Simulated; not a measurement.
The reference is GaAs in the zinc blende structure (space group F-43m, No. 216; a = 5.667 Å).

The other end (x = 1) is AlAs in the zinc blende structure (space group F-43m, No. 216): 22.88 Å³/atom, gap 1.82 eV.

The values are results of r2SCAN (PAW; 500 eV plane waves; scalar-relativistic without spin-orbit coupling), not measurements.

It is then changed as follows: Al replaces 75.0 % of the Ga, ordered in a cell of 8 atoms (starting symmetry Cm) and fully relaxed.

Tabulated Pauling electronegativity and covalent radius: Ga 1.81, 1.22 Å; Al 1.61, 1.21 Å.

Starting cell:

```yaml
crystal:
  lattice:
    - [0.00000, -2.83757, -2.83757]
    - [-2.83757, -2.83757, 5.67514]
    - [-5.67514, 2.83757, -2.83757]
  atoms:
    - { symbol: As, position: [0.31250, 0.62500, 0.43750] }
    - { symbol: As, position: [0.81250, 0.62500, 0.93750] }
    - { symbol: As, position: [0.06250, 0.12500, 0.68750] }
    - { symbol: As, position: [0.56250, 0.12500, 0.18750] }
    - { symbol: Al, position: [0.00000, 0.00000, 0.00000] }
    - { symbol: Al, position: [0.50000, 0.00000, 0.50000] }
    - { symbol: Al, position: [0.75000, 0.50000, 0.25000] }
    - { symbol: Ga, position: [0.25000, 0.50000, 0.75000] }
```

Q: What does the calculation give for the mean first-shell distances after the change?

A: The mean first-shell distances comes out as Ga–As 2.460 Å (end compound 2.454 Å), Al–As 2.457 Å (end compound 2.459 Å).

Each cell is one ordered arrangement of few atoms, which overstates ordering effects compared with a random alloy. No phonon test of stability was made.
